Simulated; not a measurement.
Worked example: self-consistent single point of a (111) slab of MgB2 (cut from a parent of space group no. 191; 15 atoms in the cell) in the unnamed code.

Method of the run: PBE, PAW files (plane waves; the unnamed code).

The change in words: vacuum of 5 angstrom (first run: 12 Å). Reference geometry:
```
CELL_PARAMETERS angstrom
      5.21998     0.00000     0.00000
      2.60999     3.77805     0.00000
      0.00000     0.00000    18.31940
ATOMIC_POSITIONS crystal
  Mg 0.43529 0.03658 0.36585
  Mg 0.01483 0.87749 0.44251
  Mg 0.59437 0.71841 0.51916
  Mg 0.17392 0.55933 0.59582
  Mg 0.75346 0.40025 0.67248
  B  0.97886 0.61612 0.32752
  B  0.31219 0.61612 0.32752
  B  0.55840 0.45703 0.40418
  B  0.89173 0.45703 0.40418
  B  0.13794 0.29795 0.48084
  B  0.47127 0.29795 0.48084
  B  0.71748 0.13887 0.55749
  B  0.05081 0.13887 0.55749
  B  0.29702 0.97979 0.63415
  B  0.63035 0.97979 0.63415
```

Reference input (self-consistent single point, DFT, PBE, plane waves, PAW files): kpoints.mp_grid.grid = 5 5 1; hamiltonian.xc = pbe; hamiltonian.pseudopotentials = {kind: paw} (the program's default PAW files); scf.occupations.method = gaussian; scf.occupations.width = 0.1 eV. This run's input differs from it in these lines:

Unnamed-code input:
```diff
@@ -5,19 +5,19 @@
     - [2.609989, 3.778054, 0.000000]
-    - [0.000000, 0.000000, 18.319400]
+    - [0.000000, 0.000000, 11.319387]
   atoms:
-    - { symbol: Mg, position_ang: [2.367685, 0.138182, 6.702207] }
-    - { symbol: Mg, position_ang: [2.367688, 3.315220, 8.106499] }
-    - { symbol: Mg, position_ang: [4.977672, 2.714199, 9.510791] }
-    - { symbol: Mg, position_ang: [2.367685, 2.113183, 10.915102] }
-    - { symbol: Mg, position_ang: [4.977674, 1.512162, 12.319393] }
-    - { symbol: B, position_ang: [6.717668, 2.327720, 6.000007] }
-    - { symbol: B, position_ang: [3.237681, 2.327720, 6.000007] }
-    - { symbol: B, position_ang: [4.107679, 1.726699, 7.404298] }
-    - { symbol: B, position_ang: [5.847670, 1.726699, 7.404298] }
-    - { symbol: B, position_ang: [1.497687, 1.125683, 8.808609] }
-    - { symbol: B, position_ang: [3.237684, 1.125683, 8.808609] }
-    - { symbol: B, position_ang: [4.107676, 0.524662, 10.212901] }
-    - { symbol: B, position_ang: [0.627689, 0.524662, 10.212901] }
-    - { symbol: B, position_ang: [4.107679, 3.701700, 11.617193] }
-    - { symbol: B, position_ang: [5.847670, 3.701700, 11.617193] }
+    - { symbol: Mg, position_ang: [2.367685, 0.138182, 3.202198] }
+    - { symbol: Mg, position_ang: [2.367688, 3.315220, 4.606492] }
+    - { symbol: Mg, position_ang: [4.977672, 2.714199, 6.010787] }
+    - { symbol: Mg, position_ang: [2.367685, 2.113183, 7.415093] }
+    - { symbol: Mg, position_ang: [4.977674, 1.512162, 8.819387] }
+    - { symbol: B, position_ang: [6.717668, 2.327720, 2.500000] }
+    - { symbol: B, position_ang: [3.237681, 2.327720, 2.500000] }
+    - { symbol: B, position_ang: [4.107679, 1.726699, 3.904294] }
+    - { symbol: B, position_ang: [5.847670, 1.726699, 3.904294] }
+    - { symbol: B, position_ang: [1.497687, 1.125683, 5.308600] }
+    - { symbol: B, position_ang: [3.237684, 1.125683, 5.308600] }
+    - { symbol: B, position_ang: [4.107676, 0.524662, 6.712895] }
+    - { symbol: B, position_ang: [0.627689, 0.524662, 6.712895] }
+    - { symbol: B, position_ang: [4.107679, 3.701700, 8.117189] }
+    - { symbol: B, position_ang: [5.847670, 3.701700, 8.117189] }
 kpoints:
```

Output (repeated stretches shortened):

```
SCF iter   1: F=—  HF=-11181.860230 eV  |F-HF|=—  |Δ(HF+E_count)|=         —  Δρ=7.17e-2  dr2=5.01e1  ethr=3.10e-3  ⟨swp⟩=7.4  Hψ=2173  notcnv=0  defer=20
all-band conjugate gradients solve this SCF's bands
preconditioner: auto → LDOS
SCF iter   2: F=—  HF=-11179.332511 eV  |F-HF|=—  |Δ(HF+E_count)|=    2.53e0  Δρ=6.63e-2  dr2=7.00e1  ethr=3.10e-3  ⟨swp⟩=4.7  Hψ=1246  notcnv=0  defer=74
   [... lines left out ...]
SCF iter   8: F=—  HF=-11173.227852 eV  |F-HF|=—  |Δ(HF+E_count)|=   2.04e-5  Δρ=1.19e-4  dr2=9.96e-5  ethr=3.28e-7  ⟨swp⟩=2.0  Hψ=583  notcnv=0  defer=70
SCF iter   9: F=—  HF=-11173.227819 eV  |F-HF|=—  |Δ(HF+E_count)|=   3.29e-5  Δρ=2.89e-5  dr2=4.48e-6  ethr=1.25e-7  ⟨swp⟩=1.9  Hψ=473  notcnv=0  defer=70
SCF iter  10: F=—  HF=-11173.227819 eV  |F-HF|=—  |Δ(HF+E_count)|=   4.71e-8  Δρ=1.08e-5  dr2=1.36e-6  ethr=5.60e-9  ⟨swp⟩=2.0  Hψ=603  notcnv=0  defer=70
SCF iter  11: F=-11173.227819 eV  HF=-11173.227819 eV  |F-HF|=1.50e-8  |Δ(HF+E_count)|=   2.03e-8  Δρ=3.35e-6  dr2=4.74e-8  ethr=1.25e-10  ⟨swp⟩=18.0  Hψ=3153  notcnv=0
SCF 1 converged in 11 iterations: F = -11173.227819 eV  dr2 = 4.74e-8
Free energy (F): -11173.227819 eV
Internal energy: -11173.199489 eV  (E = F + TS)
E sigma→0 (E₀):  -11173.213654 eV
Entropy (-TS):   -0.028330 eV (-1.889 meV/atom)
Fermi energy:    4.547523 eV
--- Forces (eV/Å), atoms counted from 1 ---
  atom   1  Mg    -0.00000000     0.06324447    -0.80529052
  atom   2  Mg    -0.00000000     0.10443111    -0.25572646
  atom   3  Mg     0.00000000     0.07866947     0.06369531
  atom   4  Mg     0.00000000     0.08240993     0.72842647
  atom   5  Mg     0.00000000    -0.38148854     0.33557467
  atom   6  B      2.41576949    -0.68440624     1.19633655
  atom   7  B     -2.41576949    -0.68440624     1.19633655
  atom   8  B     -0.15343379     0.46756226    -0.89346235
   [... lines left out ...]
  atom  15  B     -1.84810878     0.31104277    -0.63720245
--- Stress (GPa, compression-positive) ---
       -0.287938       0.000000      -0.000000
        0.000000       1.682075       2.022503
       -0.000000       2.022503      -2.083128
  P = ⅓ Tr σ = -0.2297 GPa (-2.297 kbar)
  The stress holds the Pulay correction. Without it, at fixed plane waves, as pw.x and ABINIT print it: P = -0.3078 GPa
```

The run converged in 11 iterations. Against the reference run the free energy goes down by 3.7 meV/atom and the largest force goes from 2.809 to 2.781 eV/Å.

The starting cell comes from a database of computed structures (which also holds hypothetical and non-ambient phases and stackings), without a prior relaxation at this level. The slab is cut from that crystal, and its faces are unrelaxed. Its lattice was rescaled in the plane by a random factor within 2.5 % of one. Spin polarisation is off, though cut faces can carry moments; the slab shows no gap. The two faces of this cut differ, and no dipole correction was used. Forces in this geometry exceed 1 eV/Å.
